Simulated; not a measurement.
Reference: Pb (Fm-3m), PBEsol, DFPT electron-phonon coupling, linearised Boltzmann equation (plane waves, PAW, scalar-relativistic); axes and stresses refer to this cell.

```
CELL_PARAMETERS angstrom
      0.00000     2.47107     2.47107
      2.47107     0.00000     2.47107
      2.47107     2.47107     0.00000
ATOMIC_POSITIONS crystal
  Pb 0.00000 0.00000 0.00000
```

The Tc at μ* = 0.13 comes out as 4.5 K, the resistivity at 300 K is 11.5 μΩ·cm and the logarithmic mean phonon energy comes out as 5.4 meV.

**Question.** Change: functional PBE, with the cell relaxed anew in PBE. What happens to Tc at μ* = 0.13, resistivity at 300 K, logarithmic mean phonon energy?

**Answer.** Tc at μ* = 0.13 grows to 4.8 K; resistivity at 300 K goes up to 13.6 μΩ·cm; logarithmic mean phonon energy shrinks to 5.2 meV.

Metals; harmonic phonons alone scatter; means over directions. Tc is from the anisotropic Migdal-Eliashberg equations; μ* is a chosen number, and for metals of groups 4 to 10 Tc can lie well above the measured one. Halving the electron mesh moves these values by up to 2 %; q meshes are mostly untested. Some of the runs warned that the eigensolver left states short of its tolerance. Spin-orbit coupling is left out unless a row names it.
